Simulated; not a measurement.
SiC (I-4m2), PBE with spin-orbit coupling, rigid bands: Condition of this run: biaxial stress in (001) of -10 GPa (compression positive) (the target of the relaxation). band gap 0.96 eV, N_c = 5.05e18 cm⁻³ and N_v = 1.28e19 cm⁻³ at 300 K, conductivity masses along z (a = (0.00, 2.23, 2.14) Å; b = (2.23, 0.00, 2.14) Å; c = (2.23, 2.23, 0.00) Å) of 0.639 mₑ (electrons) and 0.586 mₑ (holes). Take k_BT = 0.02585 eV.

Find the intrinsic carrier density and the intrinsic Fermi level.

n_i = √(N_c N_v) exp(−E_g/2k_BT) = 8.04e18 × exp(−18.57) = 6.9e10 cm⁻³. The level lies (k_BT/2) ln(N_v/N_c) = 12 meV from mid-gap (positive towards the conduction band). Each 0.1 eV added to the gap lowers n_i by a factor of 6.9.

What thermal injection velocity √(2k_BT/πm) limits a ballistic channel along the direction named?

6.73e6 cm/s for electrons and 7.03e6 cm/s for holes, a ratio of √(m_h/m_e) = 0.958, for dilute carriers.

What built-in voltage has an abrupt junction with N_A = 1e16 and N_D = 1e18 cm⁻³, all dopants ionised?

V_bi = E_g/e − (k_BT/e) ln(N_c N_v/(N_A N_D)) = 0.96 − 0.02585 × 8.77 = 0.73 V. It follows the computed gap one for one.

Rigid, parabolic bands with the computed gap; masses take one relaxation time for all states. Geometry: cell and atoms relaxed with PBEsol.
